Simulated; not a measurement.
The slab is beta-cristobalite SiO2(111) with single silanols, 2x2 cell, lowest Si atoms H-capped and held; cell 10.3 x 10.3 Å at 60°; in-plane lattice constant set by hand; about 7 Å thick over the host's atoms, 24 atoms held. The numbers are results of PBE-D3(BJ) (plane waves to 420 eV, PAW), not measurements. k mesh 1 x 1 x 1. The slab states were run without spin polarisation. Results hold for this slab, coverage and mesh. No zero-point or entropy terms are included. Each state was relaxed from one prepared geometry.

One H2O a cell is brought to the surface left by an earlier step (the surface fragment of BCl3 exchanges a second ligand with a neighbouring O-H group), after HCl has left. Relaxed result near the molecule:

```
atom     x (Å)   y (Å)   z (Å)
------  ------  ------  ------
Si(0)   10.282   0.143   7.511
Si(8)    5.459  -0.215   7.653
Si(12)   7.960   4.060   7.528
O(34)    6.769   0.731   7.402
O(48)    9.457   0.829   8.766
O(50)    8.149   3.052   8.821
H(53)   11.946   3.643   9.553
O(54)    5.457  -0.124   9.314
H(55)    4.865  -0.713   9.803
B(a0)    8.896   1.968   9.420
Cl(a3)  10.115   2.687  10.671
O(c0)    7.742   1.254  10.398
H(c1)    7.263   1.970  10.855
H(c2)    7.050   0.742   9.893
```

Q: What is the adsorption energy against the free H2O and the slab before, and how much of it is dispersion?

A: -0.67 eV (negative: bound); the D3 term gives -0.15 eV of it. Bonds to the surface: B(a0)-O(c0) 1.67 Å.

The cristobalite slab is an idealised model of a hydroxylated silica surface, not a relaxed bulk phase.
